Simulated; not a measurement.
Structure of molten Si$_{20}$B$_{10}$N$_{30}$Hf (periodic cell): The frame is taken from the liquid, at a set temperature of 3300 K (mean kinetic temperature of the stretch 3204 K), run with the CHGNet potential and a short-range wall. N atoms were pushed apart under 1.9 Å during the dynamics, to hinder bonds among them. The volume is set by the preparation, not predicted. It is a model cell: composition and starting density were chosen by hand, and all elements were melted together. Formal charges leave 24 electrons over. Levels lie close to the Fermi energy in this frame, and no moments were tried. The stretch lasted under a few ps.

```
CELL_PARAMETERS angstrom
      9.20574     0.00000     0.00000
      0.00000     9.20574     0.00000
      0.00000     0.00000     9.20574
ATOMIC_POSITIONS crystal
  Si 0.72520 0.92556 0.96937
  Si 0.14394 0.59642 0.57033
  Si 0.74489 0.46516 0.40433
  Si 0.47516 0.89436 0.98705
  Si 0.93182 0.65721 0.50114
  Si 0.25136 0.15452 0.14456
  Si 0.71432 0.26141 0.15803
  Si 0.96640 0.60285 0.26006
  Si 0.61235 0.28144 0.84895
  Si 0.24762 0.32122 0.51138
  Si 0.62467 0.00329 0.18387
  Si 0.60894 0.61856 0.23652
  Si 0.97619 0.03293 0.03505
  Si 0.04137 0.77857 0.83922
  Si 0.66130 0.13054 0.51145
  Si 0.57357 0.86973 0.38878
  Si 0.94677 0.17248 0.59347
  Si 0.49572 0.36632 0.62942
  Si 0.84229 0.22152 0.94908
  Si 0.42658 0.68177 0.43763
  B  0.22464 0.48738 0.32132
  B  0.03531 0.56166 0.96169
  B  0.19405 0.04777 0.88416
  B  0.84457 0.89703 0.54839
  B  0.01690 0.39534 0.86737
  B  0.47561 0.03033 0.76042
  B  0.44079 0.36386 0.18346
  B  0.80390 0.45030 0.73235
  B  0.98889 0.35908 0.20514
  B  0.15458 0.78807 0.03695
  N  0.41428 0.84840 0.52402
  N  0.59999 0.03523 0.36583
  N  0.31066 0.33295 0.21005
  N  0.08798 0.47876 0.24693
  N  0.04214 0.70880 0.12534
  N  0.26011 0.64182 0.39285
  N  0.59206 0.60631 0.44566
  N  0.62762 0.44949 0.75793
  N  0.14355 0.12512 0.59913
  N  0.87926 0.25672 0.23855
  N  0.55949 0.77599 0.16501
  N  0.91087 0.88523 0.91455
  N  0.90016 0.34781 0.80380
  N  0.07351 0.78205 0.57721
  N  0.79723 0.98506 0.14783
  N  0.81303 0.02951 0.56267
  N  0.86282 0.50121 0.56182
  N  0.57194 0.14011 0.74032
  N  0.71238 0.32627 0.99098
  N  0.74896 0.78140 0.50224
  N  0.13578 0.13944 0.99842
  N  0.33496 0.46163 0.61582
  N  0.20068 0.82081 0.83804
  N  0.45770 0.12447 0.07824
  N  0.01156 0.58917 0.81933
  N  0.77783 0.55029 0.25077
  N  0.06228 0.39905 0.00507
  N  0.54683 0.45661 0.16730
  N  0.59144 0.31190 0.45583
  N  0.31732 0.05782 0.78681
  Hf 0.22328 0.94027 0.62795
```

All values below come from PBE, scalar-relativistic without spin-orbit coupling (plane waves to 420 eV, PAW). Sampling: the zone centre alone; Fermi-Dirac width 0.1 eV; no spin polarisation. One k-point is coarse where levels lie close to the Fermi energy, as here: forces can move by some tenths of an eV/Å on a denser mesh.

Q: What static pressure (without the ions' kinetic part) does the frame have on this sampling and cutoff?

A: 7.68 GPa

Q: Give the DFT forces beside those of the CHGNet potential, and the mean absolute difference of the components.

A: 
```json
[
 {"atom": "Si1", "Fx": "2.69", "Fy": "0.58", "Fz": "-1.24", "Fx CHGNet": "1.69", "Fy CHGNet": "-0.67", "Fz CHGNet": "-0.39"},
 {"atom": "Si2", "Fx": "5.87", "Fy": "-1.36", "Fz": "-0.51", "Fx CHGNet": "2.65", "Fy CHGNet": "0.34", "Fz CHGNet": "-0.36"},
 {"atom": "Si3", "Fx": "-3.37", "Fy": "-2.15", "Fz": "6.03", "Fx CHGNet": "-2.21", "Fy CHGNet": "-1.14", "Fz CHGNet": "3.80"},
 {"atom": "Si4", "Fx": "-1.12", "Fy": "0.14", "Fz": "-0.05", "Fx CHGNet": "0.22", "Fy CHGNet": "1.31", "Fz CHGNet": "1.62"},
 {"atom": "Si5", "Fx": "-2.75", "Fy": "4.13", "Fz": "-1.33", "Fx CHGNet": "-1.73", "Fy CHGNet": "3.20", "Fz CHGNet": "-0.48"},
 {"atom": "Si6", "Fx": "3.29", "Fy": "0.44", "Fz": "1.81", "Fx CHGNet": "3.87", "Fy CHGNet": "0.31", "Fz CHGNet": "0.50"},
 {"atom": "Si7", "Fx": "-3.42", "Fy": "0.19", "Fz": "4.33", "Fx CHGNet": "-2.07", "Fy CHGNet": "0.29", "Fz CHGNet": "2.19"},
 {"atom": "Si8", "Fx": "-1.90", "Fy": "4.49", "Fz": "0.55", "Fx CHGNet": "-2.45", "Fy CHGNet": "3.16", "Fz CHGNet": "-0.63"},
 {"atom": "Si9", "Fx": "-2.15", "Fy": "1.26", "Fz": "0.11", "Fx CHGNet": "-2.16", "Fy CHGNet": "1.49", "Fz CHGNet": "-0.71"},
 {"atom": "Si10", "Fx": "-0.36", "Fy": "0.14", "Fz": "-0.01", "Fx CHGNet": "-0.43", "Fy CHGNet": "-0.28", "Fz CHGNet": "0.38"},
 {"atom": "Si11", "Fx": "-3.09", "Fy": "4.53", "Fz": "-1.14", "Fx CHGNet": "-3.70", "Fy CHGNet": "1.57", "Fz CHGNet": "-0.45"},
 {"atom": "Si12", "Fx": "-1.49", "Fy": "-2.29", "Fz": "0.17", "Fx CHGNet": "-0.13", "Fy CHGNet": "-2.30", "Fz CHGNet": "0.76"},
 {"atom": "Si13", "Fx": "-1.46", "Fy": "-0.89", "Fz": "1.32", "Fx CHGNet": "-2.07", "Fy CHGNet": "-1.33", "Fz CHGNet": "0.58"},
 {"atom": "Si14", "Fx": "-8.44", "Fy": "-2.79", "Fz": "-3.12", "Fx CHGNet": "-7.18", "Fy CHGNet": "-2.76", "Fz CHGNet": "-1.28"},
 {"atom": "Si15", "Fx": "-0.45", "Fy": "2.85", "Fz": "-0.01", "Fx CHGNet": "-0.85", "Fy CHGNet": "1.62", "Fz CHGNet": "0.12"},
 {"atom": "Si16", "Fx": "0.10", "Fy": "-6.85", "Fz": "5.03", "Fx CHGNet": "-0.29", "Fy CHGNet": "-5.33", "Fz CHGNet": "2.69"},
 {"atom": "Si17", "Fx": "1.85", "Fy": "1.00", "Fz": "-1.27", "Fx CHGNet": "2.00", "Fy CHGNet": "-0.36", "Fz CHGNet": "-0.29"},
 {"atom": "Si18", "Fx": "0.22", "Fy": "2.02", "Fz": "-1.68", "Fx CHGNet": "0.96", "Fy CHGNet": "1.62", "Fz CHGNet": "-0.91"},
 {"atom": "Si19", "Fx": "5.44", "Fy": "-3.58", "Fz": "-4.30", "Fx CHGNet": "4.07", "Fy CHGNet": "-1.72", "Fz CHGNet": "-2.23"},
 {"atom": "Si20", "Fx": "-0.91", "Fy": "-1.16", "Fz": "2.83", "Fx CHGNet": "0.25", "Fy CHGNet": "0.05", "Fz CHGNet": "2.17"},
 {"atom": "B21", "Fx": "-0.53", "Fy": "-0.78", "Fz": "0.47", "Fx CHGNet": "-0.30", "Fy CHGNet": "-0.07", "Fz CHGNet": "-0.07"},
 {"atom": "B22", "Fx": "1.02", "Fy": "-1.64", "Fz": "5.11", "Fx CHGNet": "0.93", "Fy CHGNet": "-1.40", "Fz CHGNet": "3.96"},
 {"atom": "B23", "Fx": "3.36", "Fy": "0.83", "Fz": "-1.23", "Fx CHGNet": "2.35", "Fy CHGNet": "0.10", "Fz CHGNet": "-1.40"},
 {"atom": "B24", "Fx": "-2.05", "Fy": "-7.47", "Fz": "-1.85", "Fx CHGNet": "-1.39", "Fy CHGNet": "-6.67", "Fz CHGNet": "-1.53"},
 {"atom": "B25", "Fx": "1.93", "Fy": "1.78", "Fz": "0.00", "Fx CHGNet": "2.74", "Fy CHGNet": "1.34", "Fz CHGNet": "-0.23"},
 {"atom": "B26", "Fx": "-4.22", "Fy": "-0.37", "Fz": "2.66", "Fx CHGNet": "-3.06", "Fy CHGNet": "-0.51", "Fz CHGNet": "1.05"},
 {"atom": "B27", "Fx": "3.63", "Fy": "1.51", "Fz": "-1.11", "Fx CHGNet": "3.96", "Fy CHGNet": "1.45", "Fz CHGNet": "-0.93"},
 {"atom": "B28", "Fx": "-1.64", "Fy": "0.07", "Fz": "-3.70", "Fx CHGNet": "-1.59", "Fy CHGNet": "0.25", "Fz CHGNet": "-2.83"},
 {"atom": "B29", "Fx": "1.82", "Fy": "-0.53", "Fz": "-0.78", "Fx CHGNet": "1.53", "Fy CHGNet": "0.54", "Fz CHGNet": "-1.45"},
 {"atom": "B30", "Fx": "-0.74", "Fy": "0.38", "Fz": "3.76", "Fx CHGNet": "-1.94", "Fy CHGNet": "-1.09", "Fz CHGNet": "1.10"},
 {"atom": "N31", "Fx": "1.72", "Fy": "0.50", "Fz": "-1.35", "Fx CHGNet": "1.32", "Fy CHGNet": "0.15", "Fz CHGNet": "-1.35"},
 {"atom": "N32", "Fx": "-0.04", "Fy": "2.94", "Fz": "-0.44", "Fx CHGNet": "0.07", "Fy CHGNet": "3.65", "Fz CHGNet": "-0.69"},
 {"atom": "N33", "Fx": "-5.67", "Fy": "-1.29", "Fz": "1.38", "Fx CHGNet": "-6.07", "Fy CHGNet": "-1.60", "Fz CHGNet": "1.56"},
 {"atom": "N34", "Fx": "-0.96", "Fy": "-5.18", "Fz": "1.48", "Fx CHGNet": "0.49", "Fy CHGNet": "-4.02", "Fz CHGNet": "2.45"},
 {"atom": "N35", "Fx": "2.72", "Fy": "0.63", "Fz": "-5.51", "Fx CHGNet": "2.70", "Fy CHGNet": "1.58", "Fz CHGNet": "-3.87"},
 {"atom": "N36", "Fx": "-1.93", "Fy": "-4.10", "Fz": "-2.21", "Fx CHGNet": "-2.36", "Fy CHGNet": "-3.40", "Fz CHGNet": "-1.27"},
 {"atom": "N37", "Fx": "-1.75", "Fy": "-1.80", "Fz": "-2.90", "Fx CHGNet": "-1.08", "Fy CHGNet": "-1.13", "Fz CHGNet": "-2.41"},
 {"atom": "N38", "Fx": "2.39", "Fy": "-1.92", "Fz": "-1.36", "Fx CHGNet": "1.50", "Fy CHGNet": "-1.06", "Fz CHGNet": "-1.12"},
 {"atom": "N39", "Fx": "-3.86", "Fy": "4.13", "Fz": "-1.61", "Fx CHGNet": "-3.97", "Fy CHGNet": "5.28", "Fz CHGNet": "-2.10"},
 {"atom": "N40", "Fx": "2.90", "Fy": "2.62", "Fz": "0.05", "Fx CHGNet": "1.56", "Fy CHGNet": "1.72", "Fz CHGNet": "0.22"},
 {"atom": "N41", "Fx": "-0.23", "Fy": "3.04", "Fz": "1.66", "Fx CHGNet": "-0.57", "Fy CHGNet": "3.46", "Fz CHGNet": "0.07"},
 {"atom": "N42", "Fx": "-0.18", "Fy": "0.55", "Fz": "-0.70", "Fx CHGNet": "-0.21", "Fy CHGNet": "1.13", "Fz CHGNet": "-0.52"},
 {"atom": "N43", "Fx": "-3.63", "Fy": "-2.52", "Fz": "-3.19", "Fx CHGNet": "-3.50", "Fy CHGNet": "-2.13", "Fz CHGNet": "-2.82"},
 {"atom": "N44", "Fx": "-3.33", "Fy": "-0.47", "Fz": "1.27", "Fx CHGNet": "-2.05", "Fy CHGNet": "-1.82", "Fz CHGNet": "0.38"},
 {"atom": "N45", "Fx": "3.03", "Fy": "-0.87", "Fz": "-2.58", "Fx CHGNet": "2.33", "Fy CHGNet": "-0.20", "Fz CHGNet": "-1.97"},
 {"atom": "N46", "Fx": "0.79", "Fy": "7.02", "Fz": "1.80", "Fx CHGNet": "0.39", "Fy CHGNet": "6.14", "Fz CHGNet": "1.05"},
 {"atom": "N47", "Fx": "-3.48", "Fy": "-2.36", "Fz": "1.89", "Fx CHGNet": "-1.77", "Fy CHGNet": "-2.29", "Fz CHGNet": "1.94"},
 {"atom": "N48", "Fx": "1.21", "Fy": "0.80", "Fz": "-3.04", "Fx CHGNet": "1.54", "Fy CHGNet": "0.47", "Fz CHGNet": "-1.53"},
 {"atom": "N49", "Fx": "-2.15", "Fy": "2.18", "Fz": "1.43", "Fx CHGNet": "-1.94", "Fy CHGNet": "1.43", "Fz CHGNet": "1.09"},
 {"atom": "N50", "Fx": "4.53", "Fy": "2.59", "Fz": "0.15", "Fx CHGNet": "2.96", "Fy CHGNet": "2.70", "Fz CHGNet": "0.36"},
 {"atom": "N51", "Fx": "0.45", "Fy": "-2.49", "Fz": "-2.78", "Fx CHGNet": "0.23", "Fy CHGNet": "-1.64", "Fz CHGNet": "-0.97"},
 {"atom": "N52", "Fx": "-0.25", "Fy": "-0.73", "Fz": "1.09", "Fx CHGNet": "-0.46", "Fy CHGNet": "-1.09", "Fz CHGNet": "0.11"},
 {"atom": "N53", "Fx": "4.96", "Fy": "1.71", "Fz": "2.67", "Fx CHGNet": "5.16", "Fy CHGNet": "1.60", "Fz CHGNet": "3.32"},
 {"atom": "N54", "Fx": "-0.29", "Fy": "-2.69", "Fz": "0.76", "Fx CHGNet": "0.21", "Fy CHGNet": "-3.20", "Fz CHGNet": "0.83"},
 {"atom": "N55", "Fx": "-0.39", "Fy": "1.69", "Fz": "-0.40", "Fx CHGNet": "-0.29", "Fy CHGNet": "1.22", "Fz CHGNet": "-1.04"},
 {"atom": "N56", "Fx": "4.59", "Fy": "1.02", "Fz": "-2.09", "Fx CHGNet": "3.53", "Fy CHGNet": "1.15", "Fz CHGNet": "-1.67"},
 {"atom": "N57", "Fx": "-0.14", "Fy": "2.87", "Fz": "1.37", "Fx CHGNet": "-0.39", "Fy CHGNet": "2.12", "Fz CHGNet": "1.71"},
 {"atom": "N58", "Fx": "0.85", "Fy": "0.81", "Fz": "-0.03", "Fx CHGNet": "1.20", "Fy CHGNet": "0.07", "Fz CHGNet": "-0.11"},
 {"atom": "N59", "Fx": "2.56", "Fy": "-0.24", "Fz": "2.01", "Fx CHGNet": "1.78", "Fy CHGNet": "-0.65", "Fz CHGNet": "1.74"},
 {"atom": "N60", "Fx": "2.53", "Fy": "0.99", "Fz": "2.09", "Fx CHGNet": "1.90", "Fy CHGNet": "0.79", "Fz CHGNet": "2.67"},
 {"atom": "Hf61", "Fx": "1.92", "Fy": "-3.90", "Fz": "-1.78", "Fx CHGNet": "2.13", "Fy CHGNet": "-3.47", "Fz CHGNet": "-0.80"}
]
```
(forces in eV/Å)
Mean absolute difference 0.733 eV/Å against an r.m.s. DFT component of 2.61 eV/Å.
